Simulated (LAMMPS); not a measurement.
Molecular dynamics of a melt made from Ta (bcc), 2000 atoms, at 4610 K and 0 GPa, brought to that temperature within a few picoseconds.

Computed with classical MD, pair style eam/alloy, file CuTa.eam.alloy; code LAMMPS.

| Quantity | Result |
|---|---|
| state found | liquid |
| density | 14.770 ± 0.003 g/cm³ |
| volume per atom | 20.344 ± 0.005 Å³ |
| enthalpy per atom | -6.489 ± 0.002 eV |
| first peak of g(r) | 2.81 Å, height 2.0 |
| coordination number | 13.3 (counted to 4.06 Å) |
| most common Ta-Ta-Ta angle | in the 3° bin centred on 55.5° (mean of all 95°) |
| self-diffusion coefficient of Ta (not corrected for cell size; error set to 5 % at least) | (8.2 ± 0.4) × 10^-5 cm²/s |
| mean frequency of the velocity spectrum | 3.0 THz |
| cost | roughly 6 core-minutes |

Potential: file CuTa.eam.alloy of the LAMMPS distribution; its header cites X. W. Zhou, R. A. Johnson,  H. N. G. Wadley, Phys. Rev. B, 69, 144113 (2004).

States go by the mean squared displacement: a species diffuses where it passes 1.5 Å², still rises and gives D over 1e-6 cm²/s; a crystal has left its structure where atoms lie 0.35 Å off their sites on average or a cubic box changes its shape by 3 %.

Uncertainties are statistical and leave out the potential's own error.
